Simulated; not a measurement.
Starting geometry of a relaxation of a model of amorphous Si51N74 on silicon (111), as a machine-learned potential (CHGNet) left it. It is a model cell: composition and starting density were chosen by hand.

```
N74Si115
1.0
    7.73575     0.00000     0.00000
    0.00000    13.39871     0.00000
    0.00000     0.00000    26.82038
Si N
115 74
Direct
  0.20710   0.10113   0.00768
  0.96334   0.32432   0.02649
  0.22493   0.59656   0.01324
  0.02058   0.83788   0.01094
  0.73297   0.01318   0.99354
  0.46309   0.35434   0.02873
  0.77941   0.59553   0.00689
  0.44926   0.84402   0.97040
  0.98707   0.99966   0.03907
  0.22499   0.25887   0.04543
  0.99393   0.50045   0.04456
  0.27437   0.76025   0.03316
  0.45882   0.03558   0.03869
  0.68566   0.23551   0.02090
  0.50322   0.53855   0.02750
  0.78382   0.75074   0.04286
  0.99888   0.99856   0.12749
  0.24855   0.24777   0.13296
  0.00281   0.49938   0.13255
  0.26643   0.74888   0.12557
  0.49680   0.00197   0.12414
  0.76862   0.25230   0.13224
  0.50514   0.48383   0.13578
  0.76118   0.74523   0.12899
  0.00547   0.16087   0.16228
  0.24646   0.41196   0.16435
  0.01508   0.66643   0.15794
  0.25439   0.91507   0.15520
  0.50431   0.16464   0.15638
  0.76090   0.41391   0.16683
  0.51185   0.65977   0.15813
  0.75047   0.91404   0.15423
  0.00391   0.15870   0.25057
  0.24468   0.41006   0.25197
  0.01485   0.66189   0.24612
  0.26029   0.91131   0.24426
  0.49930   0.15807   0.24434
  0.75311   0.40880   0.25410
  0.51746   0.65621   0.24859
  0.76005   0.90942   0.24260
  0.25397   0.07284   0.27892
  0.99646   0.32264   0.28382
  0.26224   0.57828   0.27756
  0.01346   0.82936   0.27473
  0.74783   0.07321   0.27228
  0.49210   0.32198   0.27605
  0.77669   0.57544   0.28216
  0.51392   0.82534   0.27090
  0.25092   0.06237   0.36890
  0.97571   0.30883   0.37304
  0.22335   0.58280   0.36402
  0.02800   0.83352   0.36462
  0.68548   0.06799   0.35450
  0.45745   0.28605   0.35947
  0.90346   0.57961   0.36872
  0.55120   0.82946   0.35584
  0.01279   0.99382   0.40045
  0.20853   0.22013   0.39988
  0.93087   0.44514   0.42330
  0.28244   0.74778   0.39018
  0.46610   0.98976   0.42706
  0.77849   0.20657   0.41049
  0.42136   0.44286   0.40014
  0.79051   0.73833   0.38905
  0.10794   0.14341   0.74034
  0.77869   0.37928   0.78004
  0.52705   0.76990   0.47283
  0.25169   0.27036   0.69231
  0.26765   0.96472   0.67250
  0.23076   0.34709   0.48968
  0.85808   0.86340   0.74253
  0.27650   0.86297   0.49069
  0.91534   0.95196   0.49474
  0.36203   0.10954   0.59754
  0.58536   0.40547   0.68371
  0.20186   0.74235   0.66013
  0.97489   0.41529   0.86527
  0.23870   0.10148   0.49482
  0.87210   0.30445   0.68269
  0.37961   0.92490   0.86571
  0.08160   0.85022   0.92513
  0.90757   0.63513   0.74309
  0.85381   0.26251   0.91257
  0.09146   0.82425   0.58310
  0.65508   0.96351   0.63796
  0.92256   0.49780   0.51136
  0.36122   0.48878   0.93150
  0.47010   0.55465   0.81180
  0.46270   0.28966   0.57597
  0.79934   0.35131   0.58329
  0.74532   0.14365   0.81189
  0.72822   0.84794   0.89038
  0.80889   0.73277   0.51378
  0.89789   0.59231   0.59328
  0.75186   0.03382   0.90638
  0.47632   0.77229   0.58479
  0.62724   0.13462   0.50535
  0.66032   0.66767   0.90791
  0.25295   0.84355   0.76363
  0.57029   0.77009   0.80559
  0.13342   0.29065   0.60150
  0.79565   0.74194   0.64739
  0.62699   0.36160   0.48295
  0.02829   0.62220   0.91425
  0.03220   0.98398   0.82329
  0.57078   0.97136   0.75046
  0.27598   0.27292   0.88420
  0.58068   0.42560   0.87238
  0.05497   0.54144   0.79746
  0.48156   0.30648   0.78376
  0.93949   0.11135   0.57071
  0.89679   0.06998   0.68035
  0.33231   0.11390   0.80040
  0.50360   0.57868   0.66068
  0.36577   0.62969   0.73526
  0.08347   0.34023   0.66111
  0.17368   0.09148   0.56068
  0.29752   0.88796   0.92272
  0.51313   0.55796   0.88058
  0.04317   0.88820   0.77717
  0.42213   0.33011   0.72188
  0.81414   0.60089   0.93926
  0.97469   0.41477   0.80054
  0.29154   0.83147   0.55477
  0.88849   0.18542   0.70594
  0.13602   0.97482   0.47901
  0.24448   0.01807   0.83898
  0.30532   0.74280   0.45851
  0.91328   0.62416   0.52986
  0.84330   0.27046   0.97530
  0.91563   0.46228   0.57572
  0.85185   0.08278   0.39973
  0.20342   0.56953   0.94865
  0.61851   0.35955   0.54740
  0.01165   0.71304   0.61696
  0.77115   0.37982   0.88946
  0.58399   0.95911   0.37570
  0.86688   0.75882   0.70745
  0.42152   0.39052   0.46236
  0.93766   0.08455   0.79388
  0.81937   0.27114   0.06908
  0.59897   0.95277   0.87617
  0.94117   0.24356   0.57740
  0.53319   0.65684   0.77717
  0.08323   0.44089   0.47650
  0.77081   0.15224   0.87939
  0.67309   0.86849   0.77632
  0.11081   0.04644   0.69215
  0.47851   0.44733   0.98054
  0.37653   0.38756   0.89058
  0.15631   0.86762   0.64405
  0.04174   0.74125   0.89949
  0.72483   0.62398   0.63201
  0.06000   0.30312   0.88917
  0.74422   0.97512   0.70278
  0.62852   0.11544   0.01924
  0.65356   0.83703   0.62358
  0.37401   0.92927   0.72679
  0.76535   0.45797   0.46919
  0.18372   0.21952   0.46991
  0.54885   0.93604   0.00347
  0.24305   0.73711   0.72429
  0.34510   0.23859   0.82302
  0.31920   0.22280   0.63021
  0.82379   0.06521   0.52006
  0.52027   0.16638   0.56112
  0.92808   0.93009   0.88499
  0.77415   0.39835   0.71848
  0.69727   0.32564   0.63897
  0.50958   0.44650   0.07380
  0.45433   0.08149   0.47406
  0.57200   0.43273   0.80548
  0.04111   0.53781   0.86438
  0.60768   0.19070   0.37014
  0.69249   0.26212   0.79251
  0.73425   0.73859   0.45211
  0.27514   0.54547   0.78133
  0.59405   0.73626   0.53419
  0.26584   0.33818   0.55484
  0.93044   0.84405   0.53728
  0.70484   0.74082   0.85391
  0.82749   0.04846   0.61977
  0.44020   0.01142   0.63367
  0.70005   0.23749   0.47006
  0.47924   0.89649   0.47067
  0.36916   0.82749   0.81916
  0.55484   0.07854   0.78575
  0.37632   0.69186   0.62726
  0.61476   0.77972   0.93936
```

Method: PBE, scalar-relativistic without spin-orbit coupling (plane waves to 420 eV, PAW). Sampling: a 2×1×1 Γ-centred mesh; Fermi-Dirac width 0.05 eV; no spin polarisation. The cell may change along c alone.

Neighbours within Si-Si 2.60 Å, Si-N 2.26 Å, N-N 1.70 Å count as bonded. Two cations that share two anions don't count as bonded, nor two that share one unless they lie closer than Si-Si 2.38 Å.

Task: What does the relaxation do?

Result: The energy falls by 32 meV/atom in 22 steps, and the largest force component goes from 2.53 to 0.016 eV/Å. The run converged. The volume changes by -0.6 %, to 2764.5 Å³ (the energy change holds a step of up to some meV/atom where a fresh plane-wave basis is taken at the new cell). Stress components of up to 3.2 GPa stay. Mean coordination at one set of cut-offs (Si counts both Si and N neighbours; crystal and film together): Si 3.92 to 3.94, N 3.07 to 3.07. A later run seeded with moments kept them and lay lower, so this end isn't the lowest state found.

Task: How do the atoms move (Å, apart from the cell's own change and a common shift)?

Result: 
```
atom      dx     dy     dz
-----  -----  -----  -----
Si82    0.70  -0.18  -1.13
Si57   -0.46  -0.17   0.13
N162    0.44   0.20   0.13
N152   -0.36   0.27   0.19
Si92    0.40  -0.25   0.10
Si1    -0.07  -0.07  -0.41
N142    0.29  -0.18   0.19
Si49   -0.25  -0.18   0.24
Si4    -0.02   0.35   0.11
N126    0.21   0.07   0.30
Si9     0.03   0.30   0.16
N167    0.26   0.22   0.00
N132   -0.31  -0.02  -0.01
N135   -0.25   0.13  -0.12
Si80    0.26  -0.06   0.09
N127    0.27  -0.05   0.06
Si81    0.10   0.23   0.12
Si99    0.22   0.12   0.11
Si95    0.25  -0.05   0.02
N173   -0.12   0.17  -0.14
N156   -0.21   0.04  -0.14
N144    0.22  -0.11   0.07
N140    0.23   0.10   0.02
N186    0.24   0.00   0.07
Si10    0.00  -0.21  -0.13
N187    0.22  -0.04   0.09
N153   -0.22   0.10  -0.03
Si76    0.01  -0.10   0.22
N158    0.13   0.17   0.10
Si105   0.22   0.06   0.06
N133   -0.06   0.20  -0.10
Si52   -0.22  -0.07  -0.02
Si87   -0.12   0.11  -0.16
N149   -0.17   0.08  -0.12
Si6    -0.12   0.01  -0.19
Si53   -0.21  -0.03  -0.07
Si106   0.21  -0.03   0.04
N174   -0.21  -0.04  -0.04
Si71    0.18  -0.11  -0.02
Si113   0.20  -0.05   0.00
Si114  -0.02   0.18  -0.11
N150   -0.09   0.11  -0.15
Si54   -0.19  -0.02  -0.07
N189    0.04  -0.18   0.09
Si94   -0.03  -0.01   0.20
Si64   -0.14  -0.14  -0.01
Si56   -0.18  -0.08   0.03
N118    0.15  -0.12   0.05
Si13   -0.14  -0.04  -0.14
Si115   0.16   0.09   0.06
N147    0.18  -0.08   0.00
Si107   0.08  -0.07   0.16
Si41   -0.06  -0.10   0.15
Si100   0.18  -0.07   0.02
N117    0.01   0.17   0.08
N180    0.09  -0.01  -0.16
Si46   -0.15  -0.05  -0.09
Si14   -0.14   0.04  -0.11
N181    0.10  -0.14   0.04
Si73    0.16   0.06  -0.06
N170   -0.12   0.01  -0.13
Si62   -0.17   0.00  -0.06
Si109   0.03   0.04  -0.17
Si104  -0.10   0.12  -0.08
Si72    0.05   0.10   0.14
Si26   -0.15  -0.05  -0.06
Si23   -0.12  -0.10  -0.08
N164    0.06   0.16   0.00
Si60   -0.12   0.01   0.12
Si34   -0.16  -0.03  -0.05
Si48   -0.12  -0.12  -0.02
Si40   -0.13  -0.09  -0.05
Si31   -0.02  -0.11  -0.12
Si16    0.10   0.07  -0.11
Si91    0.16   0.04   0.00
N141   -0.15  -0.06  -0.02
N120    0.16   0.01   0.03
N138    0.03  -0.16  -0.01
Si44   -0.13  -0.09  -0.01
Si38   -0.13  -0.09   0.00
N128   -0.08   0.11   0.07
Si8     0.12  -0.08   0.07
N151    0.07  -0.07   0.11
Si32   -0.15  -0.03  -0.04
Si55   -0.08  -0.06  -0.11
Si17   -0.10  -0.02   0.11
N129   -0.08  -0.06   0.11
N157   -0.13   0.05   0.06
Si12   -0.11   0.09   0.04
Si45   -0.09  -0.07  -0.09
Si39    0.00  -0.12  -0.08
Si5     0.06   0.12   0.05
Si63    0.12   0.06  -0.04
Si19   -0.14  -0.01  -0.03
Si36   -0.11  -0.08   0.04
Si65    0.12  -0.06   0.04
Si37   -0.12  -0.06  -0.03
N163    0.13  -0.03   0.00
Si2    -0.02  -0.13   0.03
N155    0.13  -0.03   0.00
N137   -0.08  -0.10  -0.04
Si18   -0.07  -0.06  -0.09
N161    0.13   0.00  -0.02
Si21   -0.11  -0.03  -0.06
Si78    0.09   0.05   0.08
Si98   -0.05  -0.12  -0.02
Si33   -0.04  -0.07   0.10
N177    0.05   0.11   0.00
N154    0.04   0.11   0.04
Si30   -0.12  -0.04   0.00
Si3    -0.10   0.08  -0.02
N175    0.11   0.05  -0.01
Si102  -0.08   0.09  -0.02
Si42   -0.11  -0.04   0.02
Si11   -0.05  -0.10  -0.04
Si47   -0.01  -0.10  -0.05
Si15   -0.06   0.05  -0.09
N183    0.03   0.09   0.06
N146    0.11  -0.01   0.02
N130   -0.01  -0.11   0.01
Si24   -0.05   0.00  -0.10
N148    0.07   0.06  -0.05
N121    0.06   0.09  -0.02
Si86   -0.05  -0.01   0.09
Si58   -0.08  -0.06   0.05
N185    0.10  -0.01   0.05
Si61   -0.10  -0.03   0.02
N131   -0.05  -0.04   0.08
Si69    0.08  -0.01   0.06
N188   -0.05  -0.09   0.01
Si25   -0.04  -0.03   0.09
N123    0.07   0.04  -0.06
N168    0.00   0.09  -0.03
Si51    0.01  -0.08   0.05
Si28   -0.09  -0.01   0.04
N124    0.01   0.00   0.10
Si83    0.09   0.01  -0.02
Si74    0.02   0.07   0.06
N165    0.06   0.03  -0.06
N160    0.08   0.05   0.00
Si101  -0.02   0.09   0.01
N125    0.07   0.02   0.04
Si90   -0.07  -0.02   0.05
N169   -0.03  -0.06   0.06
Si50   -0.08  -0.01   0.00
Si66    0.06   0.05  -0.02
Si29   -0.06  -0.02  -0.05
N134   -0.06   0.02   0.04
Si70   -0.02   0.07   0.00
Si35   -0.01  -0.07  -0.04
Si111   0.00   0.07  -0.02
Si27   -0.03   0.00  -0.07
Si103  -0.06   0.03   0.03
Si88    0.02  -0.03   0.06
N122    0.02  -0.07  -0.01
N143   -0.03   0.05   0.03
N139   -0.03   0.05  -0.03
N145   -0.05   0.05   0.00
Si68    0.01   0.05   0.04
Si7     0.01   0.05  -0.05
N176   -0.02  -0.05   0.04
Si85    0.04   0.05   0.02
Si77    0.01   0.06  -0.03
Si110   0.06   0.00   0.01
N184   -0.03   0.06  -0.02
Si97    0.05   0.01  -0.03
Si112   0.05   0.03  -0.02
N172    0.05   0.00   0.03
Si22   -0.05  -0.03   0.01
Si108  -0.01  -0.04   0.04
Si43   -0.01  -0.06  -0.01
N179   -0.03   0.05   0.00
Si96   -0.02  -0.01   0.05
N171    0.05   0.01   0.01
N119    0.01   0.02   0.05
Si89   -0.05  -0.01   0.00
N159   -0.03  -0.02   0.04
Si84   -0.02  -0.01   0.05
N178   -0.01   0.04   0.03
Si93    0.02  -0.01   0.04
Si75   -0.02  -0.01  -0.04
N182    0.04   0.02  -0.02
Si59   -0.04   0.00   0.01
N116   -0.01  -0.01   0.04
Si67   -0.01  -0.03   0.03
N166   -0.01   0.02  -0.03
N136    0.02  -0.02  -0.01
Si79    0.00   0.01   0.02
Si20   -0.01   0.00  -0.01
```
